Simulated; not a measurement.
C on the 1x1 (111) surface of rock-salt TiN (cut with top plane Ti), one in a 2x1 cell, energies for each (15.6 Å²). Energies are against an atom of graphite, without zero-point or thermal terms; each row is named by its start. No converged result for: 1 more start.

Host crystal: rock-salt TiN, a metal or without a clear band gap (PBE).

Level of theory: PBE (plane waves to 420 eV, PAW).

Model: 15-atom slab, 7.2 Å thick at the start under the adsorbate (thin: gaps and levels are the slab's own), 5x10x1 mesh, Fermi-Dirac 0.1 eV, dipole correction, 6 atoms held, the rest relaxed; each run with such symmetry as its start has; no spin, no spin-orbit, no U, no dispersion correction.

A negative adsorption energy means that the adsorbate is more stable on the surface than in its reference. Starts that drift may end in the same place. Heights count from the host atoms within 0.3 Å of the top one.

```csv
starting site,E_ads (eV),height (Å),nearest host atom (Å),bonded to,Δ work function (eV),lateral drift (Å)
over N at depth 1.1 Å,1.19,1.09,Ti 1.97,3 Ti,0.86,0.0
hollow Ti-Ti-Ti over Ti at depth 2.3 Å,0.73,1.05,Ti 1.92,3 Ti,1.03,0.1
bridge Ti-Ti (span 3.0 Å),0.73,1.05,Ti 1.92,3 Ti,1.03,1.0
```
